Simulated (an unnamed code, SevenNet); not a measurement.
# IrGe₄ (P3₁21, No. 152, 15 atoms in the cell; start mp-489): properties by level of theory

| level (code) | lattice parameter a (Å) | lattice parameter c (Å) | enthalpy of formation (eV/atom) |
|---|---|---|---|
| SevenNet-l3i5 | 6.287 | 7.914 | -0.180 |
| LDA (unnamed code) | 6.156 | [?] | -0.212 |
| PBEsol (unnamed code) | [?] | [?] | -0.219 |
| PBE-D3(BJ) (unnamed code) | 6.212 | 7.815 | -0.207 |
| PBE-D4 (unnamed code) | [?] | 7.813 | -0.202 |

Task: What belongs in the gaps?

Result: 
- LDA (unnamed code), lattice parameter c (Å): 7.735
- PBEsol (unnamed code), lattice parameter a (Å): 6.199
- PBEsol (unnamed code), lattice parameter c (Å): 7.793
- PBE-D4 (unnamed code), lattice parameter a (Å): 6.208

Caveats: the relaxation could not lower the start's symmetry, so the cell can be a saddle point above a distorted one (SevenNet-l3i5, LDA, PBEsol, PBE-D3(BJ), PBE-D4). The unnamed code's density-functional and Hartree–Fock values are scalar-relativistic unless marked +SOC, with PAW data made under PBE.

The computed numbers hold no vibrational or temperature effects.

A start named mp-… is a Materials Project structure, which need not be a measured phase.
